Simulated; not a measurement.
**C: response to strain**

Consider C in the diamond structure (space group Fd-3m, No. 227; a = 3.532 Å). Axes: x, y, z lie along the cube axes.

Strains are applied to the cell and any free atomic positions relax; under biaxial strain the out-of-plane vector relaxes too.

The values are results of LDA, no SOC, not measurements.

```csv
"biaxial strain, plane normal [111], relaxed out of plane (%)",out-of-plane strain (%)
-2.5,0.30
-2.08,0.25
-1.67,?
-1.25,0.15
-0.83,0.10
-0.42,0.05
0,0.00
```

Task: Fit ε⊥ = −νε + γε² (strains in %) to the rows shown and predict the withheld row.

Result: Least squares on the printed values gives ν = 0.12 (the biaxial Poisson response) and γ = 0.000 (largest residual 0.00 %). Strains rounded to 0.01 % don't resolve a small curvature, so this γ doesn't show that the response is strictly linear, and the second digit of ν is uncertain too. The fit predicts 0.20 %, and the run gives 0.20 %, in agreement.

Stability against distortions was not tested.
